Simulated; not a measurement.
Start of a relaxation of (Al,Si)(P,Si) alloy cell Al5P5Si17 (zinc blende start), prepared with a machine-learned potential:

```yaml
crystal:
  lattice:
    - [0.00128, 8.25299, 8.25468]
    - [8.25576, -0.00199, 8.25794]
    - [8.25512, 8.25561, -0.00135]
  atoms:
    - { symbol: Al, position: [0.00341, 0.00376, 0.99487] }
    - { symbol: Si, position: [0.00391, 0.99275, 0.33302] }
    - { symbol: Al, position: [0.00559, 0.99821, 0.66776] }
    - { symbol: Al, position: [0.00768, 0.32699, 0.99424] }
    - { symbol: Al, position: [0.00571, 0.32880, 0.33665] }
    - { symbol: Si, position: [0.01209, 0.33494, 0.65928] }
    - { symbol: Si, position: [0.99921, 0.66647, 0.99904] }
    - { symbol: Si, position: [0.00153, 0.66590, 0.33450] }
    - { symbol: Si, position: [0.99654, 0.66908, 0.66734] }
    - { symbol: Si, position: [0.33348, 0.99836, 0.00246] }
    - { symbol: Si, position: [0.34015, 0.99587, 0.32978] }
    - { symbol: Si, position: [0.33358, 0.00500, 0.66447] }
    - { symbol: Si, position: [0.33191, 0.33076, 0.00726] }
    - { symbol: Si, position: [0.32820, 0.33341, 0.33628] }
    - { symbol: Al, position: [0.32712, 0.33451, 0.66665] }
    - { symbol: Si, position: [0.33001, 0.66735, 0.00344] }
    - { symbol: Si, position: [0.33117, 0.67272, 0.32980] }
    - { symbol: Al, position: [0.32635, 0.67365, 0.66183] }
    - { symbol: Si, position: [0.66118, 0.99768, 0.00434] }
    - { symbol: Si, position: [0.66332, 0.99710, 0.33752] }
    - { symbol: Si, position: [0.66898, 0.99105, 0.67023] }
    - { symbol: Al, position: [0.66573, 0.33179, 0.00033] }
    - { symbol: Al, position: [0.66484, 0.32888, 0.33536] }
    - { symbol: Al, position: [0.66804, 0.32990, 0.66865] }
    - { symbol: Si, position: [0.66429, 0.67489, 0.99735] }
    - { symbol: Si, position: [0.66438, 0.67613, 0.32650] }
    - { symbol: Al, position: [0.66613, 0.67150, 0.66653] }
    - { symbol: P, position: [0.08963, 0.07630, 0.08756] }
    - { symbol: Si, position: [0.09478, 0.07122, 0.41019] }
    - { symbol: P, position: [0.09157, 0.09490, 0.74006] }
    - { symbol: Si, position: [0.08862, 0.42003, 0.07837] }
    - { symbol: P, position: [0.08583, 0.41750, 0.42295] }
    - { symbol: P, position: [0.07660, 0.42420, 0.74254] }
    - { symbol: Si, position: [0.08456, 0.74319, 0.08635] }
    - { symbol: P, position: [0.08314, 0.74879, 0.41844] }
    - { symbol: P, position: [0.07539, 0.74590, 0.75489] }
    - { symbol: P, position: [0.41584, 0.08439, 0.08328] }
    - { symbol: P, position: [0.41658, 0.08212, 0.41827] }
    - { symbol: Si, position: [0.41980, 0.07534, 0.75391] }
    - { symbol: Si, position: [0.40606, 0.41941, 0.09026] }
    - { symbol: Si, position: [0.40701, 0.42572, 0.41026] }
    - { symbol: Si, position: [0.40995, 0.41317, 0.76363] }
    - { symbol: Si, position: [0.41574, 0.75168, 0.08286] }
    - { symbol: P, position: [0.41896, 0.75310, 0.40883] }
    - { symbol: Si, position: [0.40651, 0.75819, 0.75631] }
    - { symbol: Si, position: [0.74153, 0.07567, 0.09219] }
    - { symbol: Si, position: [0.75455, 0.06966, 0.42153] }
    - { symbol: Si, position: [0.74523, 0.07232, 0.75852] }
    - { symbol: Si, position: [0.74818, 0.43059, 0.07702] }
    - { symbol: Si, position: [0.74541, 0.43153, 0.41105] }
    - { symbol: Si, position: [0.76740, 0.41318, 0.74248] }
    - { symbol: Si, position: [0.74931, 0.75280, 0.08029] }
    - { symbol: Si, position: [0.75295, 0.75149, 0.40934] }
    - { symbol: P, position: [0.75433, 0.75016, 0.75311] }
```

These are PBE (plane waves to 420 eV, PAW) values and carry that method's errors. No spin–orbit coupling. Its k-point mesh 2×2×2 shifted by 0.5, 0.5, 0.5, Fermi–Dirac width 0.01 eV.

Held fixed: nothing of the cell; free forces relaxed under 0.03 eV/Å.

Q: What does it relax into, and how much energy is released?

A: The energy falls by 1.153 eV, and the end has space group P1.

```yaml
crystal:
  lattice:
    - [-0.04074, 8.23015, 8.28825]
    - [8.24166, -0.03374, 8.28126]
    - [8.23476, 8.21624, -0.02684]
  atoms:
    - { symbol: Al, position: [0.99861, 0.00285, 0.99827] }
    - { symbol: Si, position: [0.00347, 0.99750, 0.33032] }
    - { symbol: Al, position: [0.99910, 0.99684, 0.67206] }
    - { symbol: Al, position: [0.99629, 0.33775, 0.99969] }
    - { symbol: Al, position: [0.99386, 0.34063, 0.33440] }
    - { symbol: Si, position: [0.00134, 0.34199, 0.66272] }
    - { symbol: Si, position: [0.00063, 0.65978, 0.00106] }
    - { symbol: Si, position: [0.99941, 0.66646, 0.32909] }
    - { symbol: Si, position: [0.99271, 0.66760, 0.67162] }
    - { symbol: Si, position: [0.33343, 0.99747, 0.00205] }
    - { symbol: Si, position: [0.33340, 0.99725, 0.33175] }
    - { symbol: Si, position: [0.33423, 0.99970, 0.67030] }
    - { symbol: Si, position: [0.32990, 0.33609, 0.00291] }
    - { symbol: Si, position: [0.33130, 0.34176, 0.33107] }
    - { symbol: Al, position: [0.33080, 0.34043, 0.66987] }
    - { symbol: Si, position: [0.32980, 0.66425, 0.00142] }
    - { symbol: Si, position: [0.33779, 0.66470, 0.32677] }
    - { symbol: Al, position: [0.32929, 0.66138, 0.67196] }
    - { symbol: Si, position: [0.66584, 0.99686, 0.00229] }
    - { symbol: Si, position: [0.67066, 0.99642, 0.33063] }
    - { symbol: Si, position: [0.67279, 0.99339, 0.66975] }
    - { symbol: Al, position: [0.66546, 0.33556, 0.99601] }
    - { symbol: Al, position: [0.66835, 0.33705, 0.32807] }
    - { symbol: Al, position: [0.66685, 0.33040, 0.66920] }
    - { symbol: Si, position: [0.66870, 0.66438, 0.99988] }
    - { symbol: Si, position: [0.66856, 0.66374, 0.33056] }
    - { symbol: Al, position: [0.66631, 0.66260, 0.67183] }
    - { symbol: P, position: [0.09023, 0.07902, 0.08516] }
    - { symbol: Si, position: [0.08771, 0.07901, 0.41549] }
    - { symbol: P, position: [0.09335, 0.09558, 0.74026] }
    - { symbol: Si, position: [0.08835, 0.41480, 0.08214] }
    - { symbol: P, position: [0.08779, 0.41826, 0.41945] }
    - { symbol: P, position: [0.07983, 0.42472, 0.74418] }
    - { symbol: Si, position: [0.08715, 0.74796, 0.07873] }
    - { symbol: P, position: [0.08752, 0.74970, 0.41279] }
    - { symbol: P, position: [0.07739, 0.74389, 0.75457] }
    - { symbol: P, position: [0.41705, 0.08308, 0.08506] }
    - { symbol: P, position: [0.41700, 0.08343, 0.41761] }
    - { symbol: Si, position: [0.42026, 0.08374, 0.74895] }
    - { symbol: Si, position: [0.41414, 0.41479, 0.08486] }
    - { symbol: Si, position: [0.41454, 0.41772, 0.41834] }
    - { symbol: Si, position: [0.41793, 0.41120, 0.76191] }
    - { symbol: Si, position: [0.41743, 0.75001, 0.07991] }
    - { symbol: P, position: [0.41862, 0.75189, 0.41041] }
    - { symbol: Si, position: [0.40907, 0.75519, 0.75259] }
    - { symbol: Si, position: [0.74078, 0.08516, 0.08604] }
    - { symbol: Si, position: [0.75129, 0.07812, 0.41815] }
    - { symbol: Si, position: [0.74613, 0.07836, 0.75730] }
    - { symbol: Si, position: [0.74756, 0.42291, 0.07587] }
    - { symbol: Si, position: [0.74278, 0.42348, 0.41855] }
    - { symbol: Si, position: [0.76300, 0.41135, 0.74317] }
    - { symbol: Si, position: [0.74727, 0.75039, 0.08243] }
    - { symbol: Si, position: [0.74551, 0.75102, 0.41772] }
    - { symbol: P, position: [0.75146, 0.75038, 0.75284] }
```
